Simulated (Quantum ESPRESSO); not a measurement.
Output of a Quantum ESPRESSO run (abridged):

```
     Message from routine setup:
     using ibrav=0 with symmetry is DISCOURAGED, use correct ibrav instead
     G-vector sticks info
     --------------------
     sticks:   dense  smooth     PW     G-vecs:    dense   smooth      PW
     Sum        4693    4693   1261               212527   212527   29603

     bravais-lattice index     =            0
     lattice parameter (alat)  =      14.6055  a.u.
     unit-cell volume          =    2203.0992 (a.u.)^3
     number of atoms/cell      =           10
     number of atomic types    =            4
     number of electrons       =        94.00
     number of Kohn-Sham states=           49
     kinetic-energy cutoff     =      80.0000  Ry
     charge density cutoff     =     320.0000  Ry
     scf convergence threshold =      1.0E-09
     mixing beta               =       0.4000
     number of iterations used =            8  plain     mixing
     Exchange-correlation= PBESOL
                           (   1   4  10   8   0   0   0)

     crystal axes: (cart. coord. in units of alat)
               a(1) = (   0.000000   0.707107   0.707107 )
               a(2) = (   0.707107   0.000000   0.707107 )
               a(3) = (   0.707107   0.707107   0.000000 )

     reciprocal axes: (cart. coord. in units 2 pi/alat)
               b(1) = ( -0.707107  0.707107  0.707107 )
               b(2) = (  0.707107 -0.707107  0.707107 )
               b(3) = (  0.707107  0.707107 -0.707107 )

     ./Rb.upf
     Pseudo is Norm-conserving + core correction, Zval =  9.0
     Using radial grid of 2280 points,  6 beta functions with:

     ./Bi.upf
     Pseudo is Norm-conserving + core correction, Zval = 15.0
     Using radial grid of 1474 points,  8 beta functions with:

     ./Au.upf
     Pseudo is Norm-conserving + core correction, Zval = 19.0
     Using radial grid of 1340 points,  7 beta functions with:

     ./Cl.upf
     Pseudo is Norm-conserving + core correction, Zval =  7.0
     Using radial grid of 1028 points,  6 beta functions with:

     atomic species   valence    mass     pseudopotential
     Rb                9.00    85.46780     Rb( 1.00)
     Bi               15.00   208.98040     Bi( 1.00)
     Au               19.00   196.96660     Au( 1.00)
     Cl                7.00    35.45000     Cl( 1.00)

     48 Sym. Ops., with inversion, found

   Cartesian axes

     site n.     atom                  positions (alat units)
         1        Rb     tau(   1) = (   1.0606602   1.0606602   1.0606602  )
         2        Rb     tau(   2) = (   0.3535534   0.3535534   0.3535534  )
         3        Bi     tau(   3) = (   0.0000000   0.0000000   0.0000000  )
         4        Au     tau(   4) = (   0.7071068   0.7071068   0.7071068  )
         5        Cl     tau(   5) = (   0.3548262   0.7071068   0.7071068  )
         6        Cl     tau(   6) = (   1.0593874   0.7071068   0.7071068  )
         7        Cl     tau(   7) = (   0.7071068   0.3548262   0.7071068  )
         8        Cl     tau(   8) = (   0.7071068   1.0593874   0.7071068  )
         9        Cl     tau(   9) = (   0.7071068   0.7071068   0.3548262  )
        10        Cl     tau(  10) = (   0.7071068   0.7071068   1.0593874  )

     number of k points=     3
                       cart. coord. in units 2pi/alat
        k(    1) = (   0.0000000   0.0000000   0.0000000), wk =   0.2500000
        k(    2) = (  -0.3535534  -0.3535534   0.3535534), wk =   1.0000000
        k(    3) = (  -0.7071068   0.0000000   0.0000000), wk =   0.7500000

     Dense  grid:   212527 G-vectors     FFT dimensions: (  90,  90,  90)

     Initial potential from superposition of free atoms

     starting charge      93.9511, renormalised to      94.0000

     Self-consistent Calculation

     iteration #  1     ecut=    80.00 Ry     beta= 0.40
     Davidson diagonalization with overlap
     ethr =  1.00E-02,  avg # of iterations =  2.3

     Threshold (ethr) on eigenvalues was too large:
     Diagonalizing with lowered threshold

     Davidson diagonalization with overlap
     ethr =  4.98E-04,  avg # of iterations =  3.7

     total energy              =    -763.41853947 Ry
     estimated scf accuracy    <       0.43557468 Ry

     iteration #  2     ecut=    80.00 Ry     beta= 0.40
     Davidson diagonalization with overlap
     ethr =  4.63E-04,  avg # of iterations =  2.7

     total energy              =    -763.50676140 Ry
     estimated scf accuracy    <       0.02594794 Ry

     iteration #  3     ecut=    80.00 Ry     beta= 0.40
     Davidson diagonalization with overlap
     ethr =  2.76E-05,  avg # of iterations =  6.0

     total energy              =    -763.50914807 Ry
     estimated scf accuracy    <       0.00684146 Ry

   [... 8 blocks of this kind left out ...]

     iteration # 12     ecut=    80.00 Ry     beta= 0.40
     Davidson diagonalization with overlap
     ethr =  5.12E-11,  avg # of iterations =  2.3

     total energy              =    -763.51019470 Ry
     estimated scf accuracy    <          2.7E-09 Ry

     iteration # 13     ecut=    80.00 Ry     beta= 0.40
     Davidson diagonalization with overlap
     ethr =  2.92E-12,  avg # of iterations =  4.7

     End of self-consistent calculation

          k = 0.0000 0.0000 0.0000 ( 26565 PWs)   bands (ev):

   -99.8673 -51.2347 -51.2347 -51.2347 -22.5734 -22.5721 -19.4521 -19.4521
   -19.4195 -19.4195 -19.4195 -11.3576 -10.7104 -10.7104 -10.7104 -10.5163
   -10.5163  -6.8229  -6.6561  -6.6561  -6.6561  -6.6355  -6.6355  -6.6355
    -0.8564  -0.8564  -0.8564  -0.1950  -0.1950   0.0817   0.2696   0.2696
     0.2696   1.4562   1.4562   1.4562   1.5272   1.5272   1.5272   1.9419
     1.9419   1.9419   2.0611   2.0611   2.0611   3.4584   3.4584   5.9705
     5.9705

          k =-0.3536-0.3536 0.3536 ( 26572 PWs)   bands (ev):

   -99.8673 -51.2347 -51.2347 -51.2347 -22.5728 -22.5728 -19.4521 -19.4521
   -19.4195 -19.4195 -19.4194 -11.2395 -10.8832 -10.6836 -10.6836 -10.5479
   -10.5479  -6.6966  -6.6400  -6.6400  -6.6398  -6.6398  -6.6252  -6.6100
    -1.6677  -1.0612  -1.0612   0.3672   0.4945   0.4945   0.4949   0.4949
     0.6280   1.0029   1.0029   1.4072   1.4072   1.6709   1.6709   1.6716
     1.7030   1.8901   2.0775   2.1925   2.1925   2.7142   2.7142   4.4827
     7.2342

          k =-0.7071 0.0000 0.0000 ( 26558 PWs)   bands (ev):

   -99.8673 -51.2347 -51.2347 -51.2347 -22.5730 -22.5726 -19.4521 -19.4521
   -19.4195 -19.4195 -19.4195 -11.2380 -10.7184 -10.7184 -10.7176 -10.6959
   -10.5133  -6.7047  -6.6389  -6.6389  -6.6301  -6.6301  -6.6254  -6.6095
    -0.7723  -0.7533  -0.7533  -0.6238  -0.1989   0.1554   0.4036   0.6574
     0.6574   0.8478   1.1514   1.1514   1.2102   1.2102   1.3307   1.4650
     1.4650   1.9314   2.0341   2.3845   2.3845   3.4569   3.9859   6.3901
     6.7009

     highest occupied, lowest unoccupied level (ev):     3.9859    4.4827

!    total energy              =    -763.51019470 Ry
     estimated scf accuracy    <          1.1E-10 Ry

     The total energy is the sum of the following terms:
     one-electron contribution =    -394.75677914 Ry
     hartree contribution      =     226.95973698 Ry
     xc contribution           =    -173.89051449 Ry
     ewald contribution        =    -421.82263806 Ry

     convergence has been achieved in  13 iterations

     Forces acting on atoms (cartesian axes, Ry/au):

     atom    1 type  1   force =     0.00000000    0.00000000    0.00000000
     atom    2 type  1   force =    -0.00000000   -0.00000000   -0.00000000
     atom    3 type  2   force =    -0.00000000   -0.00000000    0.00000000
     atom    4 type  3   force =    -0.00000000    0.00000000    0.00000000
     atom    5 type  4   force =    -0.00176793   -0.00000000    0.00000000
     atom    6 type  4   force =     0.00176793    0.00000000    0.00000000
     atom    7 type  4   force =     0.00000000   -0.00176793    0.00000000
     atom    8 type  4   force =     0.00000000    0.00176793    0.00000000
     atom    9 type  4   force =     0.00000000    0.00000000   -0.00176793
     atom   10 type  4   force =    -0.00000000    0.00000000    0.00176793

     Total force =     0.004331     Total SCF correction =     0.000034

          total   stress  (Ry/bohr**3)                   (kbar)     P=      -19.47
  -0.00013235   0.00000000  -0.00000000          -19.47        0.00       -0.00
  -0.00000000  -0.00013235   0.00000000           -0.00      -19.47        0.00
   0.00000000  -0.00000000  -0.00013235            0.00       -0.00      -19.47

   JOB DONE.
```

Question: What input produced this log?

Answer: Other spellings and defaults could give the same log, and not every line can be read from it. The input that was run (DFT, PBEsol, plane waves, PseudoDojo standard norm-conserving (PBESOL) pseudopotentials):

```fortran
&CONTROL
    calculation = 'scf',
    prefix = 'run',
    outdir = './out',
    pseudo_dir = './',
    tprnfor = .true.,
    tstress = .true.,
/
&SYSTEM
    ibrav = 0,
    nat = 10,
    ntyp = 4,
    ecutwfc = 80,
    occupations = 'fixed',
    nbnd = 49,
/
&ELECTRONS
    conv_thr = 1.0d-9,
    mixing_beta = 0.4,
/
ATOMIC_SPECIES
Rb    85.4678  Rb.upf
Bi   208.9804  Bi.upf
Au   196.9666  Au.upf
Cl    35.4500  Cl.upf
ATOMIC_POSITIONS {crystal}
Rb    0.7500000000    0.7500000000    0.7500000000
Rb    0.2500000000    0.2500000000    0.2500000000
Bi    0.0000000000    0.0000000000    0.0000000000
Au    0.5000000000    0.5000000000    0.5000000000
Cl    0.7491000000    0.2509000000    0.2509000000
Cl    0.2509000000    0.7491000000    0.7491000000
Cl    0.2509000000    0.7491000000    0.2509000000
Cl    0.7491000000    0.2509000000    0.7491000000
Cl    0.2509000000    0.2509000000    0.7491000000
Cl    0.7491000000    0.7491000000    0.2509000000
K_POINTS {automatic}
2 2 2  0 0 0
CELL_PARAMETERS {bohr}
   0.0000000000    10.3276461786    10.3276461786
  10.3276461786     0.0000000000    10.3276461786
  10.3276461786    10.3276461786     0.0000000000
```

The starting cell comes from a database of computed structures (which also holds hypothetical and non-ambient phases and stackings), without a prior relaxation at this level. Its lattice was rescaled by a random factor within 2.5 % of one. Spin-orbit coupling is off.
